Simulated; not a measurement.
Consider GaSe in the beta-GaS type structure (space group P6_3/mmc, No. 194; a = 3.705 Å, c = 15.508 Å; layered, stacked along the Cartesian z axis).

Perturbation: a free-standing slab of 1 layer (4 atoms, 4 a layer) is cut normal to the stacking axis, with 15 Å of vacuum and the in-plane cell relaxed.

Levels (PAW): PBEsol-D3(BJ) (420 eV, no spin-orbit coupling); r2SCAN (500 eV, without spin-orbit coupling); HSE06 (420 eV, no spin-orbit coupling).

One geometry, relaxed with PBEsol-D3(BJ), under each level:

```tsv
level	band gap	lowest conduction level above the VBM at special points
PBEsol-D3(BJ)	2.32 eV	Γ 2.32 eV; M 2.40 eV; K 2.50 eV
r2SCAN	2.80 eV	Γ 2.93 eV; M 2.80 eV; K 2.83 eV
HSE06	3.18 eV	Γ 3.35 eV; M 3.18 eV; K 3.24 eV
```

Single points use the geometry relaxed with PBEsol-D3(BJ). HSE06 gaps are upper bounds (no full band path). Whether these cells are dynamically stable was not tested. Labels are those of the standard path for the cell's own space group.
